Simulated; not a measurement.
W on the 1x1 (0001) surface of corundum (cut with top plane Al), one in a 1x1 cell, energies for each (20.0 Å²). Energies are against an atom of bcc W, without zero-point or thermal terms; each row is named by its start (#2, #3: further inequivalent places of a kind).

Host crystal: corundum, with a band gap (PBE, scalar-relativistic without spin-orbit coupling).

All values below come from PBE (plane waves to 420 eV, PAW). The slabs with W were run without magnetic moments, and W was kept on the threefold axis of its start. A lone W atom on an oxide may well carry a moment, which would lower its energy by an amount that differs between sites, so the order holds for the non-magnetic state only.

**Question.** Which site binds most strongly in these non-magnetic runs?
(A) over Al at depth 1.0 Å
(B) over Al at depth 1.2 Å
(C) top Al

**Answer.** B, over Al at depth 1.2 Å. Adsorption energies: over Al at depth 1.2 Å 6.08 eV; over Al at depth 1.0 Å 6.91 eV; top Al 8.01 eV.
